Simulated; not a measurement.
Base system: TiC in the rock salt structure (space group Fm-3m, No. 225; relaxed with 0.1 eV smearing).

```yaml
crystal:
  lattice:
    - [0.00000, 2.16652, 2.16652]
    - [2.16652, 0.00000, 2.16652]
    - [2.16652, 2.16652, 0.00000]
  atoms:
    - { symbol: C, position: [0.00000, 0.00000, 0.00000] }
    - { symbol: Ti, position: [0.50000, 0.50000, 0.50000] }
```

Cartesian axes are those of the cell as printed.

All numbers come from an electronic-structure code, PBE, PAW, cutoff 420 eV, spin-orbit coupling left out.

For the base:

The pressure comes out as 0.0 GPa and the shortest interatomic distance is 2.167 Å.

Modification: strain tensor (xx, yy, zz, yz, xz, xy) = (−1.50, −0.19, +0.27, +0.28, −0.88, +1.38) %; the atoms relax in the strained cell.

Predict the new pressure.

The pressure (mean of the normal stresses, compression positive) goes from zero to 3.9 GPa.

How does this affect the shortest interatomic distance?

The shortest interatomic distance falls by 0.0322 Å (2.167 Å → 2.134 Å).

No phonon test of stability was made. The final runs are not spin-polarised.
